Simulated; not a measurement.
**AlN (wurtzite): a set of computed energy differences**

Computed with an electronic-structure code (plane waves, PAW), the program's default PAW set, cutoff 420 eV, 500 eV for r2SCAN. The structures are at rest with PBE, within the held lattices; other levels are single points on them. Neutral cells; Fermi-Dirac smearing of at most 0.10 eV in the solids, energies taken to zero width. The lattices are those relaxed with PBE, so at other levels the solids can be strained, which adds to the spread. Larger cells are relaxed from a start prepared with the learned potential CHGNet, on a coarser mesh till forces fall under 0.03 eV/Å, which some starts already meet. A dispersion term (D3(BJ), or D4 for r2SCAN) was computed beside these levels and is taken off wherever the name lacks it. Nuclei at rest; no vibrational terms. No structure search was made; lower ones may exist. Spin-orbit coupling is left out. The d electrons get no Hubbard U. Spin states are those reached from the starting moments, where any were set, not proven ground states. Cells with no moments named are taken as non-magnetic; the C_i cells were given no starting moments, so a magnetic state may lie lower there, as it may for Cr_i. Values are for these cell sizes. [Al_i + V_Al + Zr_N; V_Al amid 4 N; Al_i amid 4 N; 1.1 Å apart] → [Zr_i]; N2 (gas); ZrAl36N35: parallel moments: The state moves with the level: the ZrAl36N35 cell is metallic or partly filled with LDA but not with PBE; it has a net moment of 0.8 μB with LDA and 1.0 μB with PBE. [Si_N] → [Si_i]; N2 (gas); Al36SiN35: parallel moments: The state moves with the level: the Al36SiN35 cell has a net moment of 0.8 μB with LDA and 1.0 μB with PBE. For some rows: mesh and cell size may move defect energies by 0.1 eV or more. For some rows: the value holds for the reservoirs listed; other chemical potentials shift it. For some rows: the cell is small for its defects, so this is an ordered compound on the host's lattice rather than an isolated defect. For some rows a cell is symmetric and got no random move, so less symmetric positions weren't tried.

V_X is an empty X site, X_Y an X atom on a Y site, X_i an atom off the sites; brackets name the cell and the reservoirs that each value is measured against. In the row [V_Al] → [V_i], V is vanadium, not an empty site.

### Configurations in cells of AlN (wurtzite) (eV)

Each row is the first configuration less the second in one cell.

```csv
system,PBE,r2SCAN,PBEsol,RPBE,LDA
AlN:O_i (O_i amid 1 N and 2 Al) less AlN:O_i (O_i amid 3 Al); parallel moments,-2.47,-2.69,-2.50,-2.44,-2.61
AlN:C_i (C_i amid 1 N) less AlN:C_i (C_i amid 3 N and 3 Al),-2.02,-2.30,-1.99,-1.91,-2.24
AlN:Zn_i (Zn_i amid 3 N and 3 Al) less AlN:Zn_i (Zn_i amid 3 N and 6 Al),-0.14,-0.11,-0.13,-0.14,-0.13
```

With PBE the lowest row is AlN:O_i (O_i amid 1 N and 2 Al) less AlN:O_i (O_i amid 3 Al); parallel moments (-2.47) and the highest AlN:Zn_i (Zn_i amid 3 N and 3 Al) less AlN:Zn_i (Zn_i amid 3 N and 6 Al) (-0.14). r2SCAN differs from PBE by -0.16 on average (median -0.22, three rows), most for AlN:C_i (C_i amid 1 N) less AlN:C_i (C_i amid 3 N and 3 Al) (-0.28), and keeps the order of all rows that lie clearly apart. PBEsol differs from PBE by 0.00 on average (median 0.01, three rows), most for AlN:C_i (C_i amid 1 N) less AlN:C_i (C_i amid 3 N and 3 Al) (0.03), and keeps the order of all rows that lie clearly apart. RPBE differs from PBE by 0.05 on average (median 0.03, three rows), most for AlN:C_i (C_i amid 1 N) less AlN:C_i (C_i amid 3 N and 3 Al) (0.11), and keeps the order of all rows that lie clearly apart. LDA differs from PBE by -0.12 on average (median -0.14, three rows), most for AlN:C_i (C_i amid 1 N) less AlN:C_i (C_i amid 3 N and 3 Al) (-0.22), and keeps the order of all rows that lie clearly apart.

### Defect reactions in AlN (wurtzite) (eV)

Each row is products less reactants, the perfect crystal making up the balance.

| system | PBE | r2SCAN | PBEsol | RPBE | LDA |
|---|---|---|---|---|---|
| [O_Al] → [O_i]; Al (fcc); parallel moments; Al35N36O: parallel moments | -5.12 | -6.00 | -5.54 | -4.78 | -6.04 |
| [Al_i + Cr_i + V_Al + V_N; V_Al amid 4 N; V_N amid 4 Al; Al_i amid 4 N and 1 Cr; Cr_i amid 4 Al and 3 N; 0.8 Å apart] → [Cr_i]; N2 (gas); Al36CrN35: parallel moments | -3.28 | -3.62 | -3.80 | -2.81 | -4.49 |
| [Al_i + V_Al + Zr_N; V_Al amid 4 N; Al_i amid 4 N; 1.1 Å apart] → [Zr_i]; N2 (gas); ZrAl36N35: parallel moments | -2.61 | -3.06 | -3.14 | -2.11 | -3.81 |
| [Be_Al] → [Be_Al + H_i; H_i amid 1 N; 3.7 Å apart]; H2 (gas) | -1.11 | -1.41 | -1.33 | -0.90 | -1.59 |
| [Si_N] → [Si_i]; N2 (gas); Al36SiN35: parallel moments | 1.94 | 1.84 | 1.52 | 2.26 | 1.20 |
| [Mn_Al] → [Mn_i]; Al (fcc); parallel moments; MnAl35N36: parallel moments | 4.05 | 4.37 | 3.53 | 4.46 | 2.99 |
| [Cr_Al] → [Cr_i]; Al (fcc); Al35CrN36: parallel moments | 4.25 | 4.72 | 3.67 | 4.67 | 3.07 |
| [B_Al] → [B_N]; Al (fcc); N2 (gas); parallel moments | 4.63 | 4.32 | 4.79 | 4.61 | 4.76 |
| [Mg_Al] → [Mg_i]; Al (fcc); MgAl35N36: parallel moments | 5.69 | 5.79 | 5.18 | 5.99 | 4.92 |
| [V_Al] → [V_i]; Al (fcc); parallel moments; Al35VN36: parallel moments | 5.75 | 6.12 | 5.13 | 6.18 | 4.56 |
| [Ca_Al] → [Ca_i]; Al (fcc); CaAl35N36: parallel moments | 6.72 | 6.91 | 6.12 | 7.08 | 5.76 |
| [Si_Al] → [Si_i]; Al (fcc) | 7.32 | 7.20 | 6.99 | 7.64 | 6.54 |
| [Sc_Al] → [Sc_i]; Al (fcc); parallel moments | 9.47 | 9.69 | 8.90 | 9.85 | 8.58 |
| [Ta_Al] → [Al_i + Ta_i + V_Al + V_N; V_Al amid 4 N; V_N amid 4 Al; Al_i amid 4 N; Ta_i amid 4 Al and 3 N; 0.9 Å apart]; Al (fcc); N2 (gas); TaAl35N36: parallel moments | 9.71 | 10.56 | 9.61 | 9.71 | 9.58 |
| [Sc_Al] → [2 Al_i + Sc_N + 2 V_Al; V_Al amid 4 N; Al_i amid 4 N; Al_i amid 3 N; 0.8 Å apart]; Al (fcc); N2 (gas) | 12.52 | 13.31 | 12.42 | 12.48 | 12.50 |

With PBE the lowest row is [O_Al] → [O_i]; Al (fcc); parallel moments; Al35N36O: parallel moments (-5.12) and the highest [Sc_Al] → [2 Al_i + Sc_N + 2 V_Al; V_Al amid 4 N; Al_i amid 4 N; Al_i amid 3 N; 0.8 Å apart]; Al (fcc); N2 (gas) (12.52). r2SCAN differs from PBE by 0.05 on average (median 0.10, 15 rows), most for [O_Al] → [O_i]; Al (fcc); parallel moments; Al35N36O: parallel moments (-0.88), and turns the order of one pair of rows that lie clearly apart. PBEsol differs from PBE by -0.39 on average (median -0.51, 15 rows), most for [V_Al] → [V_i]; Al (fcc); parallel moments; Al35VN36: parallel moments (-0.62), and keeps the order of all rows that lie clearly apart. RPBE differs from PBE by 0.29 on average (median 0.34, 15 rows), most for [Al_i + V_Al + Zr_N; V_Al amid 4 N; Al_i amid 4 N; 1.1 Å apart] → [Zr_i]; N2 (gas); ZrAl36N35: parallel moments (0.50), and turns the order of one pair of rows that lie clearly apart. LDA differs from PBE by -0.76 on average (median -0.89, 15 rows), most for [Al_i + Cr_i + V_Al + V_N; V_Al amid 4 N; V_N amid 4 Al; Al_i amid 4 N and 1 Cr; Cr_i amid 4 Al and 3 N; 0.8 Å apart] → [Cr_i]; N2 (gas); Al36CrN35: parallel moments (-1.21), and turns the order of one pair of rows that lie clearly apart.

### Uncharged defects in AlN (wurtzite) (eV)

Each row is a formation energy against the perfect crystal and the reservoirs in brackets; V_X is an empty X site, X_Y an X atom on a Y site, X_i an atom off the sites.

```json
[
 {"system": "4 Sc_Al (64 sites; 3.1 Å apart; Al (fcc); Sc (hcp))", "PBE": "1.00", "r2SCAN": "0.52", "PBEsol": "0.23", "RPBE": "1.50", "LDA": "-0.30"},
 {"system": "Be_i (72 sites; Be_i amid 3 N; Be (hcp))", "PBE": "5.11", "r2SCAN": "5.34", "PBEsol": "4.85", "RPBE": "5.29", "LDA": "4.68"}
]
```

With PBE the lowest row is 4 Sc_Al (64 sites; 3.1 Å apart; Al (fcc); Sc (hcp)) (1.00) and the highest Be_i (72 sites; Be_i amid 3 N; Be (hcp)) (5.11). r2SCAN differs from PBE by -0.13 on average (median -0.13, two rows), most for 4 Sc_Al (64 sites; 3.1 Å apart; Al (fcc); Sc (hcp)) (-0.48). PBEsol differs from PBE by -0.52 on average (median -0.52, two rows), most for 4 Sc_Al (64 sites; 3.1 Å apart; Al (fcc); Sc (hcp)) (-0.77). RPBE differs from PBE by 0.34 on average (median 0.34, two rows), most for 4 Sc_Al (64 sites; 3.1 Å apart; Al (fcc); Sc (hcp)) (0.50). LDA differs from PBE by -0.87 on average (median -0.87, two rows), most for 4 Sc_Al (64 sites; 3.1 Å apart; Al (fcc); Sc (hcp)) (-1.30); the sign changes for 4 Sc_Al (64 sites; 3.1 Å apart; Al (fcc); Sc (hcp)).

The program is a quantum-chemistry and plane-wave code.
